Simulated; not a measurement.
How the band gap of TiO2 (rutile, P4₂/mnm, No. 136, run in a doubled cell of 12 atoms; start mp-1041565) moves with the method

No measured value is used here.

```
level (code)        value (eV)  cell (Å³/atom)
---------------  -------------  --------------
LDA     1.86 (direct)           10.06
PBEsol  1.87 (direct)           10.33
r²SCAN     (withheld)           10.40
```

Question: Complete the blanks.

Answer: 
- r²SCAN, value (eV): 2.22 (direct)

Computed values are for a static lattice.  Each level is taken at its own relaxed cell. Cutoffs differ between the levels. The program's density-functional and Hartree–Fock values are scalar-relativistic unless marked +SOC, with PAW data made under PBE.

A start named mp-… is a Materials Project structure, which need not be a measured phase.
